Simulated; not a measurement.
Starting structure for H on the 1x1 (0001) surface of hcp Y, one in a 1x1 cell, started at the site 'hollow Y-Y-Y over Y at depth 2.8 Å'.

```yaml
crystal:
  lattice:
    - [3.65768, 0.00000, 0.00000]
    - [-1.82884, 3.16765, 0.00000]
    - [0.00000, 0.00000, 28.00000]
  atoms:
    - { symbol: Y, position: [0.66667, 0.33333, 0.34940] }
    - { symbol: Y, position: [0.33333, 0.66667, 0.44821] }
    - { symbol: Y, position: [0.66667, 0.33333, 0.55179] }
    - { symbol: Y, position: [0.33333, 0.66667, 0.65060] }
    - { symbol: H, position: [0.66667, 0.33333, 0.68060] }
```

Calculation: PBE (plane waves to 420 eV, PAW).

Slab: 5 atoms, 8.4 Å thick at the start under the adsorbate (thin: gaps and levels are the slab's own); k 10x10x1, smearing 0.1 eV, dipole-corrected; 2 atoms held, the rest relaxed; start symmetry kept, larger cells not searched; no spin, no spin-orbit, no U, no dispersion correction. Held atoms (counted from 1): 1, 2.

Which atoms move most when this structure relaxes, how far, and what energy is gained?

the energy falls by 0.043 eV. At the end it is bonded to 3 Y. In PBE it is, or lies within 0.03 eV of, the lowest of the starts that converged. Moves over a fifth of the largest (Å, atoms counted from 1):

| atom | Δx | Δy | Δz |
|---|---|---|---|
| H5 | 0.00 | 0.00 | 0.26 |
| Y4 | 0.00 | 0.00 | 0.13 |

Path of the relaxation:

```
step  E − E_final (eV)  largest force component (eV/Å)
----  ----------------  ------------------------------
1                0.043                           0.394
2                0.003                           0.079
3                0.000                           0.013
```
